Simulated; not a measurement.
# Input and output of a self-consistent single point for Pt3Ti (P4mm, 4 atoms in the cell) (unnamed code)

Method: PBE (plane waves, PAW; the unnamed code).

Input as run:

Unnamed-code input:
```yaml
crystal:
  lattice:
    - [3.939600, 0.000000, 0.000000]
    - [0.000000, 3.939600, 0.000000]
    - [0.000000, 0.000000, 3.939600]
  atoms:
    - { symbol: Ti, position: [0.000000, 0.000000, 0.012692] }
    - { symbol: Pt, position: [0.000000, 0.500000, 0.500000] }
    - { symbol: Pt, position: [0.500000, 0.000000, 0.500000] }
    - { symbol: Pt, position: [0.500000, 0.500000, 0.000000] }
basis:
  ecutwfc: 420.0
kpoints:
  mp_grid: { grid: [8, 8, 8] }
hamiltonian:
  xc: pbe
  pseudopotentials: { kind: paw }
scf:
  occupations: { method: gaussian, width: 0.1 }
output:
  forces: true
  eigenvalues: true
  stress: true
```

Output, abridged:

```
WARN dft: RAYON_NUM_THREADS=1 ignored (pool sized by the plan → 1); use --threads N
Pseudopotentials: kind: paw
Pseudopotential: Ti, paw, valence charge 12
Pseudopotential: Pt, paw, valence charge 18
Crystal: 4 atoms, lattice volume = 61.144 Å³
Basis set: ecut = 420 eV, 1213 PW (Γ), exchange–correlation on 54×54×54 points (8 copies of the dense FFT grid, shifted against one another)
Bands: 40, of which v1, the nominal top of the filled ones, is band 33 counted from 1 (32 counted from 0)
Symmetry: 8 space group operations
Space group: P4mm (ITA 99), of the structure as read, at distance tolerance 3.9e-5 Å
k-points: 75 of 512 (time reversal used)
Initial density: superposition of atomic densities (neutral atoms: chi_scale 0, normalization atom), corrected by the library's trained network
Initial wavefunctions: pseudopotential atomic-orbital guess
Eigensolver: davidson
Functional: x = pbe(κ = 0.804, μ = 0.2195149727645171), c = pbe(β = 0.06672455060314922)
SCF iter   1: F=—  HF=-40072.147985 eV  |F-HF|=—  |Δ(HF+E_count)|=         —  Δρ=1.44e-2  dr2=1.86e-1  ethr=1.77e-3  ⟨swp⟩=4.9  Hψ=9477  notcnv=0
all-band conjugate gradients solve this SCF's bands
preconditioner: auto → Resta (q_TF=auto, 2.763 Å⁻¹)
SCF iter   2: F=—  HF=-40072.138689 eV  |F-HF|=—  |Δ(HF+E_count)|=   9.30e-3  Δρ=7.35e-3  dr2=5.12e-2  ethr=2.81e-4  ⟨swp⟩=2.0  Hψ=3800  notcnv=0  defer=15
preconditioner: auto → Kerker (q_TF=auto, 2.763 Å⁻¹)
SCF iter   3: F=—  HF=-40072.134856 eV  |F-HF|=—  |Δ(HF+E_count)|=   3.83e-3  Δρ=8.20e-4  dr2=1.89e-4  ethr=7.76e-5  ⟨swp⟩=1.5  Hψ=3030  notcnv=0  defer=15
SCF iter   4: F=—  HF=-40072.134891 eV  |F-HF|=—  |Δ(HF+E_count)|=   3.49e-5  Δρ=2.59e-4  dr2=7.04e-5  ethr=2.86e-7  ⟨swp⟩=2.0  Hψ=4491  notcnv=0  defer=15
SCF iter   5: F=—  HF=-40072.134930 eV  |F-HF|=—  |Δ(HF+E_count)|=   3.86e-5  Δρ=4.06e-5  dr2=6.89e-7  ethr=1.07e-7  ⟨swp⟩=1.5  Hψ=2972  notcnv=0  defer=15
SCF iter   6: F=-40072.134930 eV  HF=-40072.134930 eV  |F-HF|=6.00e-9  |Δ(HF+E_count)|=   5.89e-8  Δρ=7.13e-6  dr2=2.92e-8  ethr=1.52e-10  ⟨swp⟩=7.3  Hψ=11349  notcnv=0
SCF 1 converged in 6 iterations: F = -40072.134930 eV  dr2 = 2.92e-8
SCF converged after 6 iterations
Free energy (F): -40072.134930 eV
Harris-Foulkes:  -40072.134930 eV  (|F-HF|=6.00e-9)
Internal energy: -40072.126152 eV  (E = F + TS)
E sigma→0 (E₀):  -40072.130541 eV
Entropy (-TS):   -0.008778 eV (-2.194 meV/atom)
Fermi energy:    21.714549 eV
--- Per-component energies (eV) ---
  E_band       = -578.681117
  E_kinetic    = 2186.431214
  E_local      = -5365.541055  (includes V_loc(G=0)·N_el)
  E_nonlocal   = 602.563183
  E_hartree    = 2033.386226
  E_xc         = -885.789642
  E_vxc        = -1034.453890  (∫ρ·V_xc dr)
  E_paw        = -29407.906236  (= ΣΔE_a)
  E_vpaw       = -1034.453892  (= ΣTr[D̂ρ^β])
  E_aug_tail   = 0.000728  (compensation charges beyond the density's cutoff)
  E_ewald      = -9235.270570
  E_smearing   = -0.008778  (= −TS)
  E_closure    = 0.000000  (closes the sum)
  Σ components = -40072.134930   (vs F -40072.134930, Δ=0.00e0)
--- Forces (eV/Å), atoms counted from 1 ---
  atom   1  Ti    -0.00000000     0.00000000    -0.19691681
  atom   2  Pt     0.00000000     0.00000000     0.07757091
  atom   3  Pt     0.00000000     0.00000000     0.07757091
  atom   4  Pt     0.00000000     0.00000000     0.04180996
  max |Σ_I F_I| component: 3.50e-5 eV/Å
--- Stress (GPa, compression-positive) ---
        1.646847       0.000000       0.000000
        0.000000       1.646847       0.000000
        0.000000       0.000000       1.692829
  P = ⅓ Tr σ = 1.6622 GPa (16.622 kbar)
  The stress holds the Pulay correction. Without it, at fixed plane waves, as pw.x and ABINIT print it: P = 1.5981 GPa
--- Band table (eV; the first three rows and the last of 75) ---
  k-point 0: bands = ["-77.2523", "-77.2225", "-77.2195", "-36.5054", "-31.6139", "-31.6139", "-31.6132", "-31.4472", "-31.4458", "-31.4458", "-31.3045", "-31.3045", "-31.3027", "-12.7221", "-12.7219", "-12.7219", "11.7670", "14.5782", "14.9231", [...]
  k-point 1: bands = ["-77.2513", "-77.2225", "-77.2205", "-36.5056", "-31.6074", "-31.6074", "-31.6021", "-31.4476", "-31.4474", "-31.4474", "-31.3143", "-31.3095", "-31.3095", "-12.7260", "-12.7226", "-12.7226", "11.9684", "14.7035", "14.9924", [...]
  k-point 2: bands = ["-77.2486", "-77.2232", "-77.2225", "-36.5062", "-31.5902", "-31.5902", "-31.5710", "-31.4525", "-31.4525", "-31.4487", "-31.3469", "-31.3218", "-31.3218", "-12.7352", "-12.7242", "-12.7242", "12.5450", "15.0222", "15.1673", [...]
  k-point 74: bands = ["-77.2328", "-77.2328", "-77.2284", "-36.5036", "-31.6842", "-31.6036", "-31.6004", "-31.6004", "-31.3436", "-31.3404", "-31.3404", "-31.3015", "-31.2989", "-12.7322", "-12.7321", "-12.7321", "14.5070", "14.5079", "14.5079", [...]
```

The run converged in 6 iterations.

The starting cell has typed, rounded lattice constants, without a prior relaxation at this level. Its lattice was rescaled by up to half a per cent. One atom was moved a little off its site on purpose. Spin-orbit coupling is off. Spin polarisation is off. The unnamed code's pressure includes its estimate of the finite-basis (Pulay) stress.
